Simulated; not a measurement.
A computed series for AlAs: thickness series

The reference is AlAs in the zinc blende structure (space group F-43m, No. 216; a = 5.7284 Å). Axes: x, y, z lie along the cube axes.

Free-standing slabs (2 atom(s) a layer) normal to [110] with 15 Å of vacuum; in-plane cell held at bulk.

Level of theory: PBE (PAW; 420 eV plane waves; without spin-orbit coupling).

Notes on the quantities. layer's space group: with vacuum; excess energy per area of both faces: slab less bulk energy over the cell's area: twice a surface energy.

```csv
change,layer's space group,band gap,excess energy per area of both faces,shortest interatomic distance
base,–,1.50 eV,–,2.480 Å
1 layer,Pmm2 (No. 25),0.11 eV,–,2.297 Å
2 layers,Pmn2_1 (No. 31),1.94 eV,1.14 J/m²,2.411 Å
3 layers,Pmm2 (No. 25),0.35 eV,1.51 J/m²,2.448 Å
4 layers,Pmn2_1 (No. 31),1.21 eV,1.40 J/m²,2.444 Å
5 layers,Pmm2 (No. 25),0.82 eV,1.43 J/m²,2.441 Å
6 layers,Pmn2_1 (No. 31),1.06 eV,1.42 J/m²,2.444 Å
7 layers,Pmm2 (No. 25),0.88 eV,1.42 J/m²,2.442 Å
```

Slab and bulk use different k-meshes, which limits the precision of the excess energy. Whether these cells are dynamically stable was not tested. A zero or small gap of AlAs can be the functional's error rather than a property of the material.
